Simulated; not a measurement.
# Zinc-blende LiBr (model structure)

These are PBE (plane waves, PAW) values and carry that method's errors.

Settings: plane-wave cutoff 500 eV, 10×10×10 k mesh, gaussian smearing 0.02 eV, scalar-relativistic PAW data made under PBE.

Cell (relaxed at this level):

LiBr is modelled in the cubic space group F-43m (No. 216), the zinc blende structure, Pearson symbol cF8. Lattice parameters: a = b = c = 5.896 Å, α = β = γ = 90.00°. Li on 4a is coordinated by 4 Br at 2.553 Å (tetrahedral). Br on 4d is surrounded by 4 Li at 2.553 Å (tetrahedral). (Neighbours: up to the widest gap in distance over summed covalent radii, below 1.35, at either atom; cation-cation and far metal-metal contacts left out.)
(The calculation used a cell of 2 atoms; values per cell refer to that cell.)

* **band gap**: 4.93 eV (on the SCF k mesh)

Note: the relaxation could raise the start's symmetry but not lower it, so the cell can be a saddle point.

Spin–orbit coupling is not included.

It cost around 11 core-seconds (rough) of CPU time.

A model structure was made by putting elements into a prototype or built by hand; it is no filed structure, need not be a known phase, and can be a saddle point held by its symmetry.

The program is a quantum-chemistry and plane-wave code.
